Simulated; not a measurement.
For MoGe2 (I4/mmm, No. 139, 3 atoms in the cell; start mp-10201), PBE (PAW) gives:

```
Quantity                               Value
------------------------------  ------------
equilibrium lattice constant a       3.336 Å
lattice parameter c                  8.289 Å
cohesive energy                 4.73 eV/atom
```

What does r²SCAN+rVV10 (plane waves, PAW) give for the same quantities?


- lattice constant a: 3.309 Å (decreases by 0.8 %)
- lattice parameter c: 8.172 Å (falls by 1.4 %)
- cohesive energy: 4.85 eV/atom (grows by 0.12 eV/atom)

Changes are worked out from the printed values.

Unless a cell is named, each level is at its own relaxed cell (PBE 15.38, r²SCAN+rVV10 14.92 Å³/atom).

Caveats: the relaxation could not lower the start's symmetry, so the cell can be a saddle point above a distorted one (PBE, r²SCAN+rVV10). The program's density-functional and Hartree–Fock values are scalar-relativistic unless marked +SOC, with PAW data made under PBE.

A start named mp-… is a Materials Project structure, which need not be a measured phase.
